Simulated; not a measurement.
Cell and atoms of liquid or glassy (it is in mid-quench) Si20Sn5O45: The frame is taken from the quench, at a set temperature of 1522 K (mean kinetic temperature of the ramp that ends there 1606 K), run with the CHGNet potential and a short-range wall. O atoms were pushed apart under 1.9 Å during the dynamics, to hinder bonds among them. The volume is set by the preparation, not predicted. It is a model cell: composition and starting density were chosen by hand, and all elements were melted together. The stretch lasted under a few ps.

```
SnO9Si4
1.0
   10.24000     0.00000     0.00000
    0.00000    10.24000     0.00000
    0.00000     0.00000    10.24000
Si Sn O
20 5 45
Cartesian
  6.25789   8.32869   0.80847
  2.18534   3.81915   5.46102
  2.07708   6.91834   1.92368
  6.61779   5.53104   1.92868
  3.53164   9.46870   1.84645
  0.55890   7.75653   7.46768
  9.00575   4.03740   8.09628
  5.35351   9.93488   6.89772
  9.81557   5.53770   5.50869
  5.09659   7.70304   8.54711
  7.11792   1.76882   8.40303
  2.44133   6.12841   9.22145
  4.11809   5.65785   3.74200
  5.83628   7.14375   5.67730
  8.25638   0.96944   3.45271
  0.84494   2.38795   2.93865
  1.96493   3.23680   8.48396
  8.52585   0.35749   0.48974
  9.78531   5.39049   2.48170
  1.41855   0.71166   0.23372
  2.02238   9.56870   5.14200
  4.69263   3.49718  10.18513
  4.79255   1.59557   4.61818
  8.24061   8.80751   5.60526
  9.08182   6.90937   9.94572
  7.76410   0.65649   9.35495
  0.78339   4.47676   5.51220
  8.91453   5.16159   6.85343
  2.12769   1.68823   9.44239
  8.37371   5.30874   1.61875
  8.37338   2.67963   7.82700
  6.92099   1.54019   4.25312
 10.13163   0.01465   0.13418
  2.77967   4.34107   9.30921
  0.01750   7.01215   5.92095
  8.71451   4.84807   9.47871
  8.31435   1.28257   1.76989
  3.88019   0.24247   6.20237
  4.80530   9.24733   8.29423
  1.71757   6.44817   0.41880
  9.31232   5.43601   4.03662
  2.79902   8.20216   2.56127
  2.56552   3.12157   6.95658
  9.36716   8.13977   8.25069
  5.58535   5.05332   3.24863
  6.41469   2.86034   9.29979
  1.59281   8.93397   7.08319
  6.28592   7.57169   9.70822
  6.40240   0.97819   7.08929
  0.52029   6.76162   2.53237
  4.81092   9.00206   0.87754
  8.50493   9.54198   3.55905
  1.61095   1.69052   1.77670
  3.10644   5.86116   2.51390
  6.48252   7.04590   1.90124
  1.39994   6.53439   8.01190
  5.93106   8.87672   5.78001
  5.55193   5.31973   0.75379
  3.76503   6.89274   9.12627
  0.54620   4.18392   2.24473
  0.40276   3.67215   8.36081
  4.67149   7.05355   4.55234
  7.61747   9.29502   0.79889
  3.83734   0.39592   2.76783
  3.45284   4.69783   4.96238
  5.46708   6.85500   7.23887
  7.36012   6.72777   5.39053
  2.53390   9.58269   0.44663
  2.06201   2.64788   4.10923
  9.85055   1.75272   3.84819
```

Computed with PBE, scalar-relativistic without spin-orbit coupling (plane waves to 420 eV, PAW). Sampling: the zone centre alone; Fermi-Dirac width 0.1 eV; no spin polarisation.

Task: What static pressure (without the ions' kinetic part) does the frame have on this sampling and cutoff?

Result: 0.46 GPa

Task: Which atoms bear the largest forces, and how large is the r.m.s. force component?

Result: O55 (7.53 eV/Å along [0.06, 1.00, 0.06]), Si7 (5.85 eV/Å along [0.51, 0.84, 0.19]), O48 (5.47 eV/Å along [-0.09, -0.29, -0.95]), Si1 (5.00 eV/Å along [0.45, 0.10, 0.88]), Si17 (4.69 eV/Å along [-0.75, -0.65, -0.10]), Si16 (4.63 eV/Å along [-0.15, 0.85, 0.50]), O31 (4.53 eV/Å along [-0.42, -0.84, -0.35]), O53 (4.48 eV/Å along [-0.14, -0.57, -0.81]). The r.m.s. component is 1.70 eV/Å.
